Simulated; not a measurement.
Terminations of the (110) face of rutile IrO2 against the chemical potential of O. Δμ(O) runs from -1.19 eV (Ir-rich) to 0 (O-rich), a span set by the bulk's formation energy; reservoirs: fcc Ir, ½ O2(g). Values are surface energies in J/m², without vibrational terms. Labels give the top and bottom planes; other terminations than these are not in the comparison.

The numbers are results of PBE (plane waves to 420 eV, PAW), not measurements.

Terminations: O / O (stoichiometric); O / O (excess 2 O); 2 Ir + 2 O / 2 Ir + 2 O (excess 1 Ir).

Which termination is lowest at each limit, and at what surface energy?

Ir-rich: O / O (stoichiometric), 1.45 J/m²; O-rich: O / O (excess 2 O), 0.72 J/m².
